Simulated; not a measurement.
## (SrTiO3)3/(SrHfO3)3 cubic perovskite (001) superlattice on SrHfO3 (SrHfO3 held in this type, which need not be the stable form; untilted and non-polar, as the cell's symmetry holds it, where a distortion can lie lower)

A (001) superlattice of 3 unit cells of SrTiO3 and 3 of SrHfO3 (both in the cubic perovskite type), in-plane lattice that of SrHfO3; the cell holds Sr6O18Ti3Hf3 (SrHfO3 held in this type, which need not be the stable form; untilted and non-polar, as the cell's symmetry holds it, where a distortion can lie lower).

All values below come from PBE (plane waves to 420 eV, PAW). Scalar-relativistic, without spin–orbit coupling; the runs are not spin-polarised; PBE gaps are too small against experiment. Its k-point mesh 6×6×1, Fermi–Dirac width 0.01 eV.

- period = 23.93 Å
- in-plane lattice vector = 4.150 Å
- strain of bulk SrTiO3 held on this lattice, in plane and along the normal = +5.43 %, then -2.81 %
- PBE gap of the superlattice over the mesh and listed points off it = 1.70 eV

```
CELL_PARAMETERS angstrom
      4.15038     0.00000     0.00000
      0.00000     4.15038     0.00000
      0.00000     0.00000    23.92784
ATOMIC_POSITIONS crystal
  Sr 0.00000 0.00000 0.00167
  O  0.50000 0.50000 0.99972
  Ti 0.50000 0.50000 0.07886
  O  0.50000 0.00000 0.07910
  O  0.00000 0.50000 0.07910
  Sr 0.00000 0.00000 0.15994
  O  0.50000 0.50000 0.15937
  Ti 0.50000 0.50000 0.23929
  O  0.50000 0.00000 0.23929
  O  0.00000 0.50000 0.23929
  Sr 0.00000 0.00000 0.31865
  O  0.50000 0.50000 0.31922
  Ti 0.50000 0.50000 0.39973
  O  0.50000 0.00000 0.39949
  O  0.00000 0.50000 0.39949
  Sr 0.00000 0.00000 0.47692
  O  0.50000 0.50000 0.47887
  Hf 0.50000 0.50000 0.56637
  O  0.50000 0.00000 0.56620
  O  0.00000 0.50000 0.56620
  Sr 0.00000 0.00000 0.65212
  O  0.50000 0.50000 0.65257
  Hf 0.50000 0.50000 0.73929
  O  0.50000 0.00000 0.73929
  O  0.00000 0.50000 0.73929
  Sr 0.00000 0.00000 0.82647
  O  0.50000 0.50000 0.82602
  Hf 0.50000 0.50000 0.91222
  O  0.50000 0.00000 0.91239
  O  0.00000 0.50000 0.91239
```
